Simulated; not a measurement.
C interstitial in metastable C (P6_3/mmc) (start: void with 6C nearest, no. 2; 128-site cell, 2×2×2 Γ-centred sampling). All values below come from PBE, PAW (plane waves to 420 eV). Total energies of the localised charge states, counted from that of charge +1, and their image corrections (point charge with alignment); the host's valence-band maximum lies at 13.482 eV on the cells' energy zero and its gap is 3.35 eV.

```csv
charge,moment (μB),E − E(first) (eV),correction (eV)
+1,1.0,0.000,0.483
0,not spin-polarised,15.200,0.000
−1,1.0,30.443,0.249
```

Q: Derive the transition levels above the valence-band maximum and say which of them are thermodynamic.

A: A level is the Fermi energy at which two charges have equal formation energy: ε(q/q′) = [E(q′) + corr(q′) − E(q) − corr(q)] / (q − q′) − E_VBM.
ε(+1/0) = [(15.200 + 0.000) − (0.000 + 0.483)] / 1 − 13.482 = 1.23 eV
ε(0/−1) = [(30.443 + 0.249) − (15.200 + 0.000)] / 1 − 13.482 = 2.01 eV
Thermodynamic levels at least 0.1 eV inside the gap: (+1/0) at 1.23 eV; (0/−1) at 2.01 eV. They hold to tenths of an eV in this cell. Only the charges listed were compared. At charge +2 the carrier sat in host band states, shallow at most. Charge −2 has its level within 0.1 eV of a band edge or past it. The geometries come from one start. Flagged in the runs: a host whose relaxation on this sampling wasn't shown to rest.
